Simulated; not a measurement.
An input for (SrTe)1/(PbTe)19 rock salt (001) superlattice on PbTe:

Input:
```yaml
crystal:
  lattice:
    - [4.645287984, 0.0, 0.0]
    - [0.0, 4.645287984, 0.0]
    - [0.0, 0.0, 65.823162781]
  atoms:
    - { symbol: Sr, position: [0.0, 0.0, 0.0] }
    - { symbol: Te, position: [0.5, 0.5, 0.0] }
    - { symbol: Pb, position: [0.5, 0.5, 0.050931] }
    - { symbol: Te, position: [0.0, 0.0, 0.050931] }
    - { symbol: Pb, position: [0.0, 0.0, 0.1008276] }
    - { symbol: Te, position: [0.5, 0.5, 0.1008276] }
    - { symbol: Pb, position: [0.5, 0.5, 0.1507241] }
    - { symbol: Te, position: [0.0, 0.0, 0.1507241] }
    - { symbol: Pb, position: [0.0, 0.0, 0.2006207] }
    - { symbol: Te, position: [0.5, 0.5, 0.2006207] }
    - { symbol: Pb, position: [0.5, 0.5, 0.2505172] }
    - { symbol: Te, position: [0.0, 0.0, 0.2505172] }
    - { symbol: Pb, position: [0.0, 0.0, 0.3004138] }
    - { symbol: Te, position: [0.5, 0.5, 0.3004138] }
    - { symbol: Pb, position: [0.5, 0.5, 0.3503103] }
    - { symbol: Te, position: [0.0, 0.0, 0.3503103] }
    - { symbol: Pb, position: [0.0, 0.0, 0.4002069] }
    - { symbol: Te, position: [0.5, 0.5, 0.4002069] }
    - { symbol: Pb, position: [0.5, 0.5, 0.4501034] }
    - { symbol: Te, position: [0.0, 0.0, 0.4501034] }
    - { symbol: Pb, position: [0.0, 0.0, 0.5] }
    - { symbol: Te, position: [0.5, 0.5, 0.5] }
    - { symbol: Pb, position: [0.5, 0.5, 0.5498966] }
    - { symbol: Te, position: [0.0, 0.0, 0.5498966] }
    - { symbol: Pb, position: [0.0, 0.0, 0.5997931] }
    - { symbol: Te, position: [0.5, 0.5, 0.5997931] }
    - { symbol: Pb, position: [0.5, 0.5, 0.6496897] }
    - { symbol: Te, position: [0.0, 0.0, 0.6496897] }
    - { symbol: Pb, position: [0.0, 0.0, 0.6995862] }
    - { symbol: Te, position: [0.5, 0.5, 0.6995862] }
    - { symbol: Pb, position: [0.5, 0.5, 0.7494828] }
    - { symbol: Te, position: [0.0, 0.0, 0.7494828] }
    - { symbol: Pb, position: [0.0, 0.0, 0.7993793] }
    - { symbol: Te, position: [0.5, 0.5, 0.7993793] }
    - { symbol: Pb, position: [0.5, 0.5, 0.8492759] }
    - { symbol: Te, position: [0.0, 0.0, 0.8492759] }
    - { symbol: Pb, position: [0.0, 0.0, 0.8991724] }
    - { symbol: Te, position: [0.5, 0.5, 0.8991724] }
    - { symbol: Pb, position: [0.5, 0.5, 0.949069] }
    - { symbol: Te, position: [0.0, 0.0, 0.949069] }
basis:
  ecutwfc: 420
  ecutrho_ratio: 4
  xc_grid: 2
kpoints:
  mp_grid: { grid: [7, 7, 1] }
hamiltonian:
  xc: pbe
  dispersion: none
  pseudopotentials: { kind: paw }
scf:
  n_extra_bands: 36
  occupations: { method: fermi_dirac, width: 0.01 }
output:
  forces: true
  stress: true
  eigenstates:
    kpoints:
      - [0, 0, 0]
      - [0, 0, 0.5]
      - [0.5, 0.5, 0]
      - [0.5, 0, 0]
      - [0, 0.5, 0]
    e_range: [-4.0, 6.0]
    localisation: true
relax:
  f_tol: 0.02
  max_steps: 60
  cell: { fix: [a, b, angles], stress_tol: 0.08 }
```

The numbers are results of PBE (plane waves to 420 eV, PAW), not measurements. Scalar-relativistic, without spin–orbit coupling. Its k-point mesh 7×7×1, Fermi–Dirac width 0.01 eV.

Task: What does the end of the output print (band table and long remarks left out, numbers rounded to eight decimals)?

Result: 
```
SCF converged after 6 iterations
Free energy (F): -369384.168949 eV
Harris-Foulkes:  -369384.168949 eV  (|F-HF|=3.49e-10)
Internal energy: -369384.168949 eV  (E = F + TS)
E sigma→0 (E₀):  -369384.168949 eV
Fermi energy:    8.331515 eV
--- Per-component energies (eV) ---
  E_band       = -6739.831174
  E_kinetic    = 9300.053328
  E_local      = -49944.825401  (includes V_loc(G=0)·N_el)
  E_nonlocal   = 647.131965
  E_hartree    = 25983.589932
  E_xc         = -6852.776572
  E_vxc        = -4756.835394  (∫ρ·V_xc dr)
  E_paw        = -293619.658665  (= ΣΔE_a)
  E_vpaw       = -13952.534340  (= ΣTr[D̂ρ^β])
  E_aug_tail   = -0.003305  (compensation charges beyond the density's cutoff)
  E_ewald      = -54897.680230
  E_smearing   = 0.000000  (= −TS)
  E_closure    = 0.000000  (closes the sum)
  Σ components = -369384.168949   (vs F -369384.168949, Δ=0.00e0)
--- Forces (eV/Å), atoms counted from 1 ---
  atom   1  Sr     0.00000000    0.00000000     0.00000000
  atom   2  Te     0.00000000     0.00000000     0.00000000
  atom   3  Pb    0.00000000    0.00000000    -0.00008082
  atom   4  Te    0.00000000    0.00000000    -0.00026902
  atom   5  Pb    0.00000000    0.00000000    -0.00137143
  atom   6  Te    0.00000000    0.00000000    -0.00042682
  atom   7  Pb     0.00000000     0.00000000     0.00155882
  atom   8  Te     0.00000000     0.00000000     0.00089506
  atom   9  Pb    0.00000000    0.00000000    -0.00150069
  atom  10  Te    0.00000000    0.00000000    -0.00133321
  atom  11  Pb     0.00000000     0.00000000     0.00063511
  atom  12  Te     0.00000000     0.00000000     0.00065210
  atom  13  Pb    0.00000000    0.00000000    -0.00028261
  atom  14  Te    0.00000000    0.00000000    -0.00027011
  atom  15  Pb     0.00000000     0.00000000     0.00003967
  atom  16  Te     0.00000000     0.00000000     0.00003597
  atom  17  Pb    0.00000000    0.00000000    -0.00006727
  atom  18  Te    0.00000000    0.00000000    -0.00010144
  atom  19  Pb     0.00000000     0.00000000     0.00004423
  atom  20  Te    0.00000000    0.00000000    -0.00001997
  atom  21  Pb     0.00000000    0.00000000     0.00000000
  atom  22  Te     0.00000000    0.00000000     0.00000000
  atom  23  Pb    0.00000000    0.00000000    -0.00004423
  atom  24  Te     0.00000000     0.00000000     0.00001997
  atom  25  Pb     0.00000000     0.00000000     0.00006727
  atom  26  Te     0.00000000     0.00000000     0.00010144
  atom  27  Pb    0.00000000    0.00000000    -0.00003967
  atom  28  Te    0.00000000    0.00000000    -0.00003597
  atom  29  Pb     0.00000000     0.00000000     0.00028261
  atom  30  Te     0.00000000     0.00000000     0.00027011
  atom  31  Pb    0.00000000    0.00000000    -0.00063511
  atom  32  Te    0.00000000    0.00000000    -0.00065210
  atom  33  Pb     0.00000000     0.00000000     0.00150069
  atom  34  Te     0.00000000     0.00000000     0.00133321
  atom  35  Pb    0.00000000    0.00000000    -0.00155882
  atom  36  Te    0.00000000    0.00000000    -0.00089506
  atom  37  Pb     0.00000000     0.00000000     0.00137143
  atom  38  Te     0.00000000     0.00000000     0.00042682
  atom  39  Pb     0.00000000     0.00000000     0.00008082
  atom  40  Te     0.00000000     0.00000000     0.00026902
  max |Σ_I F_I| component: 2.71e-19 eV/Å
--- Stress (GPa, compression-positive) ---
        0.110596       0.000000       0.000000
        0.000000       0.110596       0.000000
        0.000000       0.000000      -0.001457
  P = ⅓ Tr σ = 0.0732 GPa (0.732 kbar)
--- Relaxed structure (3 steps of the walk, 3 accepted, 1 SCFs on fresh bases) ---
  F+E_penalty+E_count = -369384.16894946 eV   max|allowed force component| = 1.559e-3 eV/Å   (the final SCF, on the basis selected at the relaxed cell)
  cell:  # Å, volume = 1420.1977 Å³
    - [4.64528798, 0.0, 0.0]
    - [0.0, 4.64528798, 0.0]
    - [0.0, 0.0, 65.81479375]
  atoms:
    - { symbol: Sr, position: [0.0, 0.0, 0.0] }
    - { symbol: Te, position: [0.5, 0.5, 0.0] }
    - { symbol: Pb, position: [0.5, 0.5, 0.05070245] }
    - { symbol: Te, position: [0.0, 0.0, 0.05108563] }
    - { symbol: Pb, position: [0.0, 0.0, 0.10079783] }
    - { symbol: Te, position: [0.5, 0.5, 0.10055295] }
    - { symbol: Pb, position: [0.5, 0.5, 0.15065421] }
    - { symbol: Te, position: [0.0, 0.0, 0.15073034] }
    - { symbol: Pb, position: [0.0, 0.0, 0.20059514] }
    - { symbol: Te, position: [0.5, 0.5, 0.20055528] }
    - { symbol: Pb, position: [0.5, 0.5, 0.25047909] }
    - { symbol: Te, position: [0.0, 0.0, 0.25049253] }
    - { symbol: Pb, position: [0.0, 0.0, 0.30039213] }
    - { symbol: Te, position: [0.5, 0.5, 0.30038393] }
    - { symbol: Pb, position: [0.5, 0.5, 0.35029137] }
    - { symbol: Te, position: [0.0, 0.0, 0.35029494] }
    - { symbol: Pb, position: [0.0, 0.0, 0.40019540] }
    - { symbol: Te, position: [0.5, 0.5, 0.40019299] }
    - { symbol: Pb, position: [0.5, 0.5, 0.45009744] }
    - { symbol: Te, position: [0.0, 0.0, 0.45009866] }
    - { symbol: Pb, position: [0.0, 0.0, 0.5] }
    - { symbol: Te, position: [0.5, 0.5, 0.5] }
    - { symbol: Pb, position: [0.5, 0.5, 0.54990256] }
    - { symbol: Te, position: [0.0, 0.0, 0.54990134] }
    - { symbol: Pb, position: [0.0, 0.0, 0.59980460] }
    - { symbol: Te, position: [0.5, 0.5, 0.59980701] }
    - { symbol: Pb, position: [0.5, 0.5, 0.64970863] }
    - { symbol: Te, position: [0.0, 0.0, 0.64970506] }
    - { symbol: Pb, position: [0.0, 0.0, 0.69960787] }
    - { symbol: Te, position: [0.5, 0.5, 0.69961607] }
    - { symbol: Pb, position: [0.5, 0.5, 0.74952091] }
    - { symbol: Te, position: [0.0, 0.0, 0.74950747] }
    - { symbol: Pb, position: [0.0, 0.0, 0.79940486] }
    - { symbol: Te, position: [0.5, 0.5, 0.79944472] }
    - { symbol: Pb, position: [0.5, 0.5, 0.84934579] }
    - { symbol: Te, position: [0.0, 0.0, 0.84926966] }
    - { symbol: Pb, position: [0.0, 0.0, 0.89920217] }
    - { symbol: Te, position: [0.5, 0.5, 0.89944705] }
    - { symbol: Pb, position: [0.5, 0.5, 0.94929755] }
    - { symbol: Te, position: [0.0, 0.0, 0.94891437] }
```

Cost: around 18 core-minutes (rough).
